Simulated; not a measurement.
We consider L1₀ (CuAu-type) FePd, described by RPBE (plane waves, PAW).

Settings: plane-wave cutoff 520 eV, 20×20×16 k mesh (along the axes of the cell as run), Fermi–Dirac smearing 0.05 eV, spin-polarised with parallel moments, scalar-relativistic PAW data made under PBE.

Results at a series of volumes:

| V (Å³/atom) | E − E_lowest (meV/atom) | P (GPa) |
|---|---|---|
| 13.719 | 11.43 | 6.67 |
| 14.004 | 2.74 | 3.14 |
| 14.290 | 0.00 | 0.00 |
| 14.576 | 2.54 | -2.80 |
| 14.862 | 9.79 | -5.28 |

**Question.** Estimate the bulk modulus and its pressure derivative from these points.

**Answer.** V0 = 14.290 Å³/atom, B0 = 148 GPa, B′ = 4.8 (fit to the energies at full precision).

Shape and atoms are relaxed at each volume.

Note: the bulk modulus comes from volumes at which shape and atoms were relaxed.

Computed values are for the static lattice.
